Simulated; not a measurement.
The (110) surface of beta Ga2O3 in its 1x1 cell (cut with top plane Ga, bottom plane Ga), relaxed from an ideal cut (the real face may reconstruct), outermost plane spacing 0.50 Å in the ideal cut (one of several cuts of this face), with 1.33 Ga a cell over the bulk's ratio, from a spin-polarised start

These are PBE (plane waves to 420 eV, PAW) values and carry that method's errors.

Model: 38-atom slab, Ga16O22, 11.0 Å thick at the start, 5x4x1 mesh, Fermi-Dirac 0.025 eV, dipole correction, all atoms relaxed; held to the start's symmetry, so lower structures may exist; spin-polarised from one start with parallel moments (other orders not tried), no spin-orbit, no U. The starting moment vanished.

```yaml
ionisation potential (bulk valence edge below the top vacuum level): 7.24 eV
electron affinity (the ionisation potential less the bulk band gap): 5.23 eV
gap_of_the_slab_on_its_k_mesh: 1.38 eV
highest_filled_level_below_the_top_vacuum_level: 5.89 eV
energy_released_by_relaxation: 1.42 eV
magnetic_moment_of_the_cell: 0.00 μB
cost: roughly 100 core-minutes
```
